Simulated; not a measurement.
The reference is PtS$_{2}$ in the CdI2 type structure (space group P-3m1, No. 164; a = 3.584 Å, c = 4.657 Å; layered, stacked along the Cartesian z axis).

Structures relaxed with Kohn–Sham DFT with the PBE-D3(BJ) functional, run with PAW and 420 eV plane waves, without spin-orbit coupling.

Base:

Simulated powder pattern, Cu Kα1, λ = 1.54056 Å (kinematic, ideal powder, no thermal factors, no anomalous dispersion; the 10 strongest lines at most, above 2 %, up to 2θ = 90°):

```csv
2θ (°),I/Imax (%),hkl
19.04,62,(001)
28.74,50,(100)
34.71,100,(101)
48.86,47,(012)
50.92,27,(110)
54.85,24,(111)
63.10,18,(021)
67.40,14,(013)
73.24,14,(202)
85.25,16,(211)
```

After one change:

Simulated powder pattern, Cu Kα1, λ = 1.54056 Å (kinematic, ideal powder, no thermal factors, no anomalous dispersion; the 10 strongest lines at most, above 2 %, up to 2θ = 90°):

```json
[
 {"2θ (°)": "18.46", "I/Imax (%)": "68"},
 {"2θ (°)": "28.73", "I/Imax (%)": "49"},
 {"2θ (°)": "34.37", "I/Imax (%)": "100"},
 {"2θ (°)": "47.85", "I/Imax (%)": "49"},
 {"2θ (°)": "50.89", "I/Imax (%)": "26"},
 {"2θ (°)": "54.60", "I/Imax (%)": "25"},
 {"2θ (°)": "62.86", "I/Imax (%)": "18"},
 {"2θ (°)": "65.56", "I/Imax (%)": "15"},
 {"2θ (°)": "72.43", "I/Imax (%)": "15"},
 {"2θ (°)": "85.01", "I/Imax (%)": "16"}
]
```

Problem. Which change produced these results?
A. pressure −1 GPa
B. pressure 10 GPa
C. pressure 7.5 GPa
D. pressure 0.3 GPa

Solution. A, pressure −1 GPa. Its volume per atom is 17.82 Å³ against 17.26 Å³, and its space group is P-3m1 (No. 164).

Load acts through the strain it causes; cell and atoms are relaxed under it. No phonon test of stability was made. Competing high-pressure phases were not computed. All final runs are without spin polarisation.
